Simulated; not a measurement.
The (100) surface of germanium, 2 pairs of surface atoms bonded, one Cl, on a paired Ge at depth 0.0 Å (bottom of the slab: built like the top, H on every dangling bond, free)

These are PBE (plane waves to 420 eV, PAW) values and carry that method's errors.

Set-up: 41 atoms, 15.2 Å thick at the start with caps and adatoms; mesh 4x4x1; 0.025 eV smearing; dipole correction on; 4 atoms held, the rest relaxed; no symmetry held; spin-polarised, no spin-orbit, no U. The slab shows no gap over 0.04 eV on its mesh. The starting moment vanished. It is one candidate, not shown to be the stable structure of the face.

| Item | Value |
|---|---|
| work function of the top face | 5.36 eV |
| energy released by relaxation | 1.53 eV |
| cost | roughly 4 core-hours |
